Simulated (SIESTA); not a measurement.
## SIESTA run on BaF2 (I4mm, 3 atoms in the cell): self-consistent single point

Level of theory: GGA PBE, numerical atomic orbitals DZP, PseudoDojo PBE standard norm-conserving potentials (rewritten from UPF to PSML) run with SIESTA.

The input file:

```
# files in the folder: Ba.psml F.psml (PseudoDojo PBE standard)
SystemName  BaF2
SystemLabel baf2

NumberOfAtoms                3
NumberOfSpecies              2
%block ChemicalSpeciesLabel
  1 56 Ba
  2 9 F
%endblock ChemicalSpeciesLabel
LatticeConstant              1.0 Bohr
%block LatticeVectors
     0.000000000    5.840576533    5.840576533
     5.840576533    0.000000000    5.840576533
     5.840576533    5.840576533    0.000000000
%endblock LatticeVectors
AtomicCoordinatesFormat      Ang
%block AtomicCoordinatesAndAtomicSpecies
    -0.000000000   -0.000000000    0.050001345  1
     1.545350000    1.545350000    1.545350000  2
     4.636050000    4.636050000    4.636050000  2
%endblock AtomicCoordinatesAndAtomicSpecies

XC.functional                GGA
XC.authors                   PBE
PAO.BasisSize                DZP
PAO.EnergyShift              0.01 Ry
MeshCutoff                   350 Ry
%block kgrid.MonkhorstPack
    7   0   0  0.0
    0   7   0  0.0
    0   0   7  0.0
%endblock kgrid.MonkhorstPack
OccupationFunction           FD
ElectronicTemperature        116.05 K

MaxSCFIterations             150
SCF.Mixer.Method             Pulay
SCF.Mixer.Weight             0.25
SCF.Mixer.History            6
SCF.DM.Tolerance             1.0E-04
Diag.ParallelOverK           true
WriteForces                  true
Charge.Mulliken              end
```

Output, abridged:

```
reinit: Reading from file input.fdf

reinit: System Name: BaF2
reinit: System Label: baf2

coor:   Atomic-coordinates input format  =     Cartesian coordinates
coor:                                          (in Angstroms)

siesta: Atomic coordinates (Bohr) and species
siesta:     -0.00000  -0.00000   0.09449  1        1
siesta:      2.92029   2.92029   2.92029  2        2
siesta:      8.76086   8.76086   8.76086  2        3

siesta: System type = bulk

initatomlists: Number of atoms, orbitals, and projectors:      3    35    44

siesta: ******************** Simulation parameters ****************************
redata: Spin configuration                          = none
redata: Time-Reversal Symmetry                      = T
redata: Number of Atomic Species                    =        2
redata: Mesh Cutoff                                 =   350.0000 Ry
redata: Net charge of the system                    =     0.0000 |e|
redata: Min. number of SCF Iter                     =        0
redata: Max. number of SCF Iter                     =      150
redata: SCF convergence failure will abort job
redata: SCF mix quantity                            = Hamiltonian
redata: Mix DM or H after convergence               =   F
redata: Recompute H after scf cycle                 =   F
redata: Mix DM in first SCF step                    =   T
redata: No kicks to SCF
redata: DM Mixing Weight for Kicks                  =     0.5000
redata: Require Harris convergence for SCF          =   F
redata: Harris energy tolerance for SCF             =     0.000100 eV
redata: Require DM convergence for SCF              =   T
redata: DM tolerance for SCF                        =     0.000100
redata: Require EDM convergence for SCF             =   F
redata: EDM tolerance for SCF                       =     0.001000 eV
redata: Require H convergence for SCF               =   T
redata: Hamiltonian tolerance for SCF               =     0.001000 eV
   [... lines left out ...]
diag: Parallel distribution                         =     1 x     1
diag: Used triangular part                          = Lower
diag: Absolute tolerance                            =  0.100E-15
diag: Orthogonalization factor                      =  0.100E-05
diag: Memory factor                                 =  1.0000

superc: Internal auxiliary supercell:     5 x     5 x     5  =     125
superc: Number of atoms, orbitals, and projectors:    375   4375   5500

                        Single-point calculation

superc: Internal auxiliary supercell:     5 x     5 x     5  =     125
superc: Number of atoms, orbitals, and projectors:    375   4375   5500

outcell: Unit cell vectors (Ang):
        0.000000    3.090700    3.090700
        3.090700    0.000000    3.090700
        3.090700    3.090700    0.000000

outcell: Cell vector modules (Ang)   :    4.370910    4.370910    4.370910
outcell: Cell angles (23,13,12) (deg):     60.0000     60.0000     60.0000
outcell: Cell volume (Ang**3)        :     59.0474
new_DM -- step:     1
Initializing Density Matrix...

Attempting to read DM from file... Failed...
DM filled with atomic data:

InitMesh: MESH = 48 x 48 x 48 = 110592
InitMesh: Mesh cutoff (required, used) =   350.000   499.956 Ry

stepf: Fermi-Dirac step function
        iscf     Eharris(eV)        E_KS(eV)     FreeEng(eV)     dDmax    Ef(eV) dHmax(eV)
   scf:    1    -2105.125152    -2105.714284    -2105.714284  1.095955 -8.776098  6.748369
   scf:    2    -2107.743877    -2106.876934    -2106.876934  0.276607 -8.950924  2.749204
   scf:    3    -2107.173780    -2107.103708    -2107.103708  0.230944 -3.294890  0.356081
   scf:    4    -2107.108017    -2107.109905    -2107.109905  0.055639 -3.481082  0.317117
   scf:    5    -2107.070781    -2107.092705    -2107.092705  0.040690 -3.485594  0.808473
   scf:    6    -2107.121318    -2107.112835    -2107.112835  0.062640 -3.437390  0.022436
   scf:    7    -2107.112800    -2107.112835    -2107.112835  0.003103 -3.423958  0.019912
   scf:    8    -2107.112859    -2107.112850    -2107.112850  0.001289 -3.433483  0.001258
   scf:    9    -2107.112851    -2107.112851    -2107.112851  0.000117 -3.434186  0.000224
   scf:   10    -2107.112851    -2107.112851    -2107.112851  0.000016 -3.434164  0.000000
SCF Convergence by DM+H criterion
max |DM_out - DM_in|         :     0.0000158141
max |H_out - H_in|      (eV) :     0.0000004588
SCF cycle converged after 10 iterations

Using DM_out to compute the final energy and forces

siesta: E_KS(eV) =            -2107.1129

siesta: E_KS - E_eggbox =     -2107.1129

siesta: Atomic forces (eV/Ang):
     1   -0.000004   -0.000004   -0.263766
     2    0.000018    0.000018    0.128383
     3   -0.000013   -0.000013    0.128354
   Tot    0.000001    0.000001   -0.007028
   Max    0.263766
   Res    0.106734    sqrt( Sum f_i^2 / 3N )
   Max    0.263766    constrained

Stress tensor Voigt[x,y,z,yz,xz,xy] (kbar):      -35.29      -35.29      -34.28       -0.01       -0.01       -0.01
(Free)E + p*V (eV/cell)    -2105.8247
Target enthalpy (eV/cell)    -2107.1129

siesta: Program's energy decomposition (eV):
siesta: Ebs     =      -395.726016
siesta: Eions   =      3400.247136
siesta: Ena     =       734.850203
siesta: Ekin    =      1074.028089
siesta: Enl     =       -39.696798
siesta: Eso     =         0.000000
siesta: Edftu   =         0.000000
siesta: DEna    =         8.365683
siesta: DUscf   =         1.200958
siesta: DUext   =         0.000000
siesta: Ex      =      -453.165206
siesta: Ec      =       -32.448642
siesta: Exc     =      -485.613848
siesta: Eharris =     -2107.112851
siesta: Etot    =     -2107.112851
siesta: FreeEng =     -2107.112851

siesta: Atomic forces (eV/Ang):
siesta:      1   -0.000004   -0.000004   -0.263766
siesta:      2    0.000018    0.000018    0.128383
siesta:      3   -0.000013   -0.000013    0.128354
siesta: ----------------------------------------
siesta:    Tot    0.000001    0.000001   -0.007028

siesta: Stress tensor (static) (eV/Ang**3):
siesta:    -0.022027   -0.000006   -0.000006
siesta:    -0.000006   -0.022027   -0.000006
siesta:    -0.000006   -0.000006   -0.021395

siesta: Cell volume =         59.047369 Ang**3

siesta: Pressure (static):
siesta:                Solid            Molecule  Units
siesta:           0.00023761          0.00018874  Ry/Bohr**3
siesta:           0.02181615          0.01732939  eV/Ang**3
siesta:          34.95332636         27.76473769  kBar

mulliken: Atomic and Orbital Populations:

Species: Ba
Atom  Qatom  Qorb
               5s      6s      6s      5py     5pz     5px     6py     6pz
               6px
   1  8.821   1.984   0.408  -0.082   1.989   1.988   1.989   0.182   0.182
              0.182

Species: F
Atom  Qatom  Qorb
               2s      2s      2py     2pz     2px     2py     2pz     2px
               3Pdxy   3Pdyz   3Pdz2   3Pdxz   3Pdx2-y2
   2  7.589   1.932  -0.039   2.203   2.203   2.203  -0.306  -0.306  -0.306
              0.001   0.001   0.001   0.001   0.001
   3  7.589   1.932  -0.039   2.203   2.203   2.203  -0.306  -0.306  -0.306
              0.001   0.001   0.001   0.001   0.001

mulliken: Qtot =       24.000

Mulliken Atomic Populations:
Atom #   charge [q] valence [e]  Species
     1     1.178809    8.821191  Ba
     2    -0.589404    7.589404  F
     3    -0.589404    7.589404  F
 Total    -0.000000
```

The run converged in 10 iterations.

The starting cell has typed, rounded lattice constants, without a prior relaxation at this level. Its lattice was rescaled by up to half a per cent. One atom was moved a little off its site on purpose. Values carry the incompleteness of an atom-centred basis. With a pressure of about 3 GPa the cell is away from its equilibrium volume at this level.
